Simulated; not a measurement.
Cell and atoms of amorphous Si$_{24}$O$_{48}$Ir:

```
IrO48Si24
1.0
   10.32137     0.00000     0.00000
    0.00000    10.32137     0.00000
    0.00000     0.00000    10.32137
Si O Ir
24 48 1
Direct
  0.72983   0.79111   0.29554
  0.83564   0.54531   0.92168
  0.79203   0.34966   0.47573
  0.10318   0.29052   0.64363
  0.01646   0.86155   0.29618
  0.37388   0.36207   0.93522
  0.93325   0.72822   0.68739
  0.38674   0.23775   0.66527
  0.09514   0.43297   0.90469
  0.85455   0.13933   0.63291
  0.92294   0.96835   0.85841
  0.33162   0.03862   0.16018
  0.70853   0.80507   0.01027
  0.17781   0.64073   0.26849
  0.71307   0.88481   0.55607
  0.27046   0.85911   0.40444
  0.53693   0.27880   0.16934
  0.03828   0.08907   0.10906
  0.67572   0.49198   0.27273
  0.41571   0.85984   0.93784
  0.03897   0.52553   0.50239
  0.44040   0.94253   0.65636
  0.28152   0.60465   0.00022
  0.82599   0.27695   0.20674
  0.56374   0.80751   0.94892
  0.80071   0.01592   0.55194
  0.88223   0.79217   0.33844
  0.45792   0.27306   0.03152
  0.84596   0.24923   0.36269
  0.99815   0.18804   0.58550
  0.65339   0.86463   0.41105
  0.07868   0.55232   0.35237
  0.40472   0.51596   0.95701
  0.41972   0.32674   0.78941
  0.16493   0.57657   0.89485
  0.89476   0.46383   0.51133
  0.45838   0.09811   0.67008
  0.86570   0.09604   0.78390
  0.19307   0.11209   0.13874
  0.31612   0.75577   0.99879
  0.02634   0.02326   0.96522
  0.21535   0.34106   0.96039
  0.96109   0.46485   0.98473
  0.03969   0.65830   0.59104
  0.98846   0.86091   0.75937
  0.32204   0.93123   0.27355
  0.45299   0.12843   0.21839
  0.28374   0.70386   0.37081
  0.80372   0.76568   0.60490
  0.43022   0.31694   0.53492
  0.77107   0.65901   0.01475
  0.23227   0.20514   0.66666
  0.13947   0.41262   0.54994
  0.94916   0.21995   0.12425
  0.66680   0.42728   0.41863
  0.55320   0.43899   0.18940
  0.89186   0.62027   0.79370
  0.68625   0.21882   0.15502
  0.04624   0.35804   0.77505
  0.37585   0.88433   0.78769
  0.97951   0.99110   0.21721
  0.80897   0.43663   0.20189
  0.79954   0.90044   0.92661
  0.09445   0.75983   0.20248
  0.35077   0.90173   0.53219
  0.39055   0.98963   0.02359
  0.67351   0.64595   0.28538
  0.58738   0.88740   0.64982
  0.70366   0.86184   0.15777
  0.24173   0.56237   0.14877
  0.75892   0.26376   0.60522
  0.11420   0.89357   0.41858
  0.44137   0.22820   0.37755
```

Methods: PBE, scalar-relativistic without spin-orbit coupling; r2SCAN, scalar-relativistic without spin-orbit coupling; HSE06, scalar-relativistic without spin-orbit coupling. Neutral PBE cell, which sets pressure and energy (the geometry was relaxed at the zone centre alone): sampling: a 2×2×2 Γ-centred mesh; Fermi-Dirac width 0.02 eV; collinear spin, started from a total moment of 1 μB. In the spin-polarised cell the level spacing at the Fermi energy can part levels of unlike spin. Exact exchange is cut at the faces of this 10 Å cell, which leaves hybrid gaps a finite-size error.

A CHGNet melt-quench gave the starting glass, which DFT then relaxed. O atoms were pushed apart during the dynamics, to hinder bonds among them. The hot cell started wider than the set density and was brought back towards it in steps. It is the lowest in DFT energy of 2 quenches. It is a model cell: composition and starting density were chosen by hand, and all elements were melted together. No dispersion term was used. Cooling ran many orders faster than in experiment, which tends to leave more defects and strain. A cell of this size samples the disorder only roughly. The volume was held where the preparation left it.

Task: Give the pressure and the spacing of the highest filled and lowest empty levels.

Result: 
Pressure on a 2×2×2 Γ-centred mesh: 1.48 GPa
Largest force and stress component on that mesh (the relaxation ran on the zone centre alone): 0.03 eV/Å and 2.1 GPa
Level spacing at the Fermi energy on a 2×2×2 Γ-centred mesh (PBE): 0.23 eV
Level spacing at the Fermi energy at the zone centre (PBE): 0.27 eV
Level spacing at the Fermi energy at the zone centre (r2SCAN): 0.88 eV
Level spacing at the Fermi energy at the zone centre (HSE06): 2.01 eV
Distance between the nearest levels spread over more than a fifth of the atoms or a third of the atoms of their main element (six at least) (PBE, zone centre): 5.62 eV
Net moment on a 2×2×2 Γ-centred mesh (PBE): 3.00 μB
Net moment at the zone centre (PBE): 1.00 μB, with moments partly opposed, so the two PBE level spacings belong to different spin states

Task: At PBE and the zone centre, how localised are the states just below and above the Fermi level (participation number: the atoms over which a state spreads)?

Result: The highest filled state is spread over 2.5 atoms' worth, largest on Si2, with weights by element (charge in smoothed Voronoi cells) Si 0.64, O 0.35, Ir 0.01. The lowest empty state is spread over 1.9 atoms' worth, largest on Ir73, with weights by element (charge in smoothed Voronoi cells) Ir 0.72, O 0.25, Si 0.03.

At PBE the levels at both edges of the gap are localised (band-tail or defect states), and the nearest spread-out levels lie 5.6 eV apart at the zone centre. The small spacing at the Fermi energy is a value of this cell, mesh and spin state.

Cut-offs for bonds: Si-Si 2.60 Å, Si-O 1.98 Å, Si-Ir 2.77 Å, O-O 1.58 Å, O-Ir 2.48 Å, Ir-Ir 3.10 Å. Two cations that share two anions don't count as bonded, nor two that share one unless they lie closer than Si-Si 2.38 Å, Si-Ir 2.70 Å, Ir-Ir 3.02 Å.

A PBE run started with 1 μB on atoms that lack a bond or may hold spare charge kept moments, at no lower energy.
